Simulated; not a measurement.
A 55-atom cell of Mo vacancy + H interstitial + H interstitial in bcc Mo, charge 0, off equilibrium (a step of a relaxation). Level of theory: PBE, PAW (plane waves to 420 eV). 4×4×4 shifted k-points, no spin polarisation. The relaxation began from host sites. No random moves were made, so the site's symmetry is held. Other starts of this defect can end lower.

```
55
Lattice="9.482 0.000 0.000 0.000 9.482 0.000 0.000 0.000 9.482" Properties=species:S:1:pos:R:3 pbc="T T T"
Mo     1.580     1.580     1.580
Mo     0.000     0.000     3.161
Mo     1.580     1.580     4.741
Mo     0.000     0.000     6.322
Mo     1.580     1.580     7.902
Mo     0.000     3.161     0.000
Mo     1.580     4.741     1.580
Mo     0.000     3.161     3.161
Mo     1.580     4.741     4.741
Mo     0.000     3.161     6.322
Mo     1.580     4.741     7.902
Mo     0.000     6.322     0.000
Mo     1.580     7.902     1.580
Mo     0.000     6.322     3.161
Mo     1.580     7.902     4.741
Mo     0.000     6.322     6.322
Mo     1.580     7.902     7.902
Mo     3.161     0.000     0.000
Mo     4.741     1.580     1.580
Mo     3.161     0.000     3.161
Mo     4.741     1.580     4.741
Mo     3.161     0.000     6.322
Mo     4.741     1.580     7.902
Mo     3.161     3.161     0.000
Mo     4.741     4.741     1.580
Mo     3.161     3.161     3.161
Mo     4.741     4.741     4.741
Mo     3.161     3.161     6.322
Mo     4.741     4.741     7.902
Mo     3.161     6.322     0.000
Mo     4.741     7.902     1.580
Mo     3.161     6.322     3.161
Mo     4.741     7.902     4.741
Mo     3.161     6.322     6.322
Mo     4.741     7.902     7.902
Mo     6.322     0.000     0.000
Mo     7.902     1.580     1.580
Mo     6.322     0.000     3.161
Mo     7.902     1.580     4.741
Mo     6.322     0.000     6.322
Mo     7.902     1.580     7.902
Mo     6.322     3.161     0.000
Mo     7.902     4.741     1.580
Mo     6.322     3.161     3.161
Mo     7.902     4.741     4.741
Mo     6.322     3.161     6.322
Mo     7.902     4.741     7.902
Mo     6.322     6.322     0.000
Mo     7.902     7.902     1.580
Mo     6.322     6.322     3.161
Mo     7.902     7.902     4.741
Mo     6.322     6.322     6.322
Mo     7.902     7.902     7.902
H      1.185     0.000     0.000
H     -1.185     0.000     0.000
```

Problem. Which atoms (counted from 1) feel the largest forces, and how much energy is released by the end of this relaxation?

Solution. 
| atom | Fx | Fy | Fz | size (eV/Å) |
|---|---|---|---|---|
| H55 | -0.43 | 0.00 | 0.00 | 0.43 |
| H54 | 0.43 | 0.00 | 0.00 | 0.43 |
| Mo18 | -0.31 | 0.00 | 0.00 | 0.31 |
| Mo36 | 0.31 | 0.00 | 0.00 | 0.31 |
Relaxation lowers the energy by 0.054 eV.
